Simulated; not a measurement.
By hand: formation energy of Sn3C14 (P6/m) from the elements

Consider the formation energy of Sn3C14 (P6/m) from the elements. Reaction: 3 Sn (white tin) + 14 C (graphite) → Sn3C14 (P6/m). The sign is products less reactants. The value is per atom of the solid.

Sn3C14 (P6/m), 17 atoms in the cell; this is a structure built by hand that this text hasn't matched to a measured one. Conventional cell: a = b = 6.499 Å, c = 7.114 Å, α = β = 90.00°, γ = 120.00°.

The program with PAW potentials; structures come from PBE+D3(BJ) relaxations, nuclei static, no net charge. The program runs with its default PAW set. Other levels take these structures. The lattices are those relaxed with PBE+D3(BJ), so at other levels the solids can be strained, which adds to the spread. Larger cells are relaxed on a coarser mesh till forces fall under 0.03 eV/Å, which some starts already meet. Spin-orbit coupling is left out.

Total energies of the cells in eV, at zero smearing width. They compare only within one column; the weights balance every element.

```json
[
 {"cell": "Sn3C14 (P6/m)", "atoms": "17", "weight": "+1", "r2SCAN+D4": "-21637.20063", "RPBE": "-21626.83109"},
 {"cell": "Sn (white tin)", "atoms": "2", "weight": "−3/2", "r2SCAN+D4": "-12077.30681", "RPBE": "-12065.39602"},
 {"cell": "C (graphite)", "atoms": "4", "weight": "−7/2", "r2SCAN+D4": "-1006.96431", "RPBE": "-1008.87576"}
]
```

r2SCAN+D4: (-21637.20063) − 3/2 × (-12077.30681) − 7/2 × (-1006.96431) = 3.135 eV; dividing by 17 atoms gives 0.18 eV/atom.

RPBE: (-21626.83109) − 3/2 × (-12065.39602) − 7/2 × (-1008.87576) = 2.328 eV; dividing by 17 atoms gives 0.14 eV/atom.

What follows from the r2SCAN+D4 value: A formula unit of Sn3C14 has 17 atoms, so it forms with 0.1844 × 17 = 3.135 eV, or 302.5 kJ/mol at 96.485 kJ/mol per eV.
